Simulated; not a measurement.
LaGeO (model structure, started from the ZrSiS type, P4/nmm, No. 129, 6 atoms in the cell)

Method: r²SCAN (plane waves, PAW).

Numerical settings: plane-wave cutoff 560 eV, 14×14×8 k mesh (along the axes of the cell as run), Fermi–Dirac smearing 0.05 eV, scalar-relativistic PAW data made under PBE.

Cell (relaxed at this level):

```cif
data_Ge2La2O2
_chemical_formula_sum 'La2 Ge2 O2'
_space_group_name_H-M_alt 'P4/nmm :1'
_space_group_IT_number 129
_space_group_name_Hall 'P 4ab 2ab -1ab'
_cell_length_a 3.59522
_cell_length_b 3.59522
_cell_length_c 8.63259
_cell_angle_alpha 90.000
_cell_angle_beta 90.000
_cell_angle_gamma 90.000
loop_
_space_group_symop_operation_xyz
  'x, y, z'
  '-y+1/2, x+1/2, z'
  '-x, -y, z'
  'y+1/2, -x+1/2, z'
  'x+1/2, -y+1/2, -z'
  '-y, -x, -z'
  '-x+1/2, y+1/2, -z'
  'y, x, -z'
  '-x+1/2, -y+1/2, -z'
  'y, -x, -z'
  'x+1/2, y+1/2, -z'
  '-y, x, -z'
  '-x, y, z'
  'y+1/2, x+1/2, z'
  'x, -y, z'
  '-y+1/2, -x+1/2, z'
loop_
_atom_site_label
_atom_site_type_symbol
_atom_site_symmetry_multiplicity
_atom_site_Wyckoff_symbol
_atom_site_fract_x
_atom_site_fract_y
_atom_site_fract_z
_atom_site_occupancy
La1 La 2 c 0.50000 0.00000 0.32956 1
Ge1 Ge 2 a 0.00000 0.00000 0.00000 1
O1 O 2 c 0.00000 0.50000 0.39222 1
```

* **band gap**: none

Note: the relaxation could raise the start's symmetry but not lower it, so the cell can be a saddle point.

Spin–orbit coupling is not included; it can open a gap where bands touch, and shift volumes and moduli.

A model structure was made by putting elements into a prototype or built by hand; it is no filed structure, need not be a known phase, and can be a saddle point held by its symmetry.
